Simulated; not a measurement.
# PbSe: response to strain

The parent structure is PbSe in the rock salt structure (space group Fm-3m, No. 225).

```xyz
2
Lattice="0.0000 3.1089 3.1089 3.1089 0.0000 3.1089 3.1089 3.1089 0.0000" Properties=species:S:1:pos:R:3 pbc="T T T"
Pb     0.0000     0.0000     0.0000
Se     3.1089     3.1089     3.1089
```

Cartesian axes are those of the cell as printed.

Strains are applied to the cell and any free atomic positions relax; under biaxial strain the out-of-plane vector relaxes too.

The values are results of PBE, scalar-relativistic without spin-orbit coupling, not measurements.

Candidates:
(a) biaxial strain +1.67 %, plane normal [111], relaxed out of plane
(b) biaxial strain +2.50 %, plane normal [111], relaxed out of plane
(c) biaxial strain +0.42 %, plane normal [111], relaxed out of plane
(d) biaxial strain +0.83 %, plane normal [111], relaxed out of plane
(e) biaxial strain −1.25 %, plane normal [111], relaxed out of plane

Before the change:

| Item | Result |
|---|---|
| Band gap | 0.43 eV |

Order them by band gap, lowest first.

(b) biaxial strain +2.50 %, plane normal [111], relaxed out of plane (0.23 eV), (e) biaxial strain −1.25 %, plane normal [111], relaxed out of plane (0.25 eV), (a) biaxial strain +1.67 %, plane normal [111], relaxed out of plane (0.29 eV), (d) biaxial strain +0.83 %, plane normal [111], relaxed out of plane (0.36 eV), (c) biaxial strain +0.42 %, plane normal [111], relaxed out of plane (0.40 eV)

With Pb present, leaving out spin-orbit coupling can change the band edges. No phonon test of stability was made. A zero or small gap of PbSe under biaxial strain +1.67 %, plane normal [111], relaxed out of plane, PbSe under biaxial strain +2.50 %, plane normal [111], relaxed out of plane and PbSe under biaxial strain −1.25 %, plane normal [111], relaxed out of plane can be the functional's error rather than a property of the material.
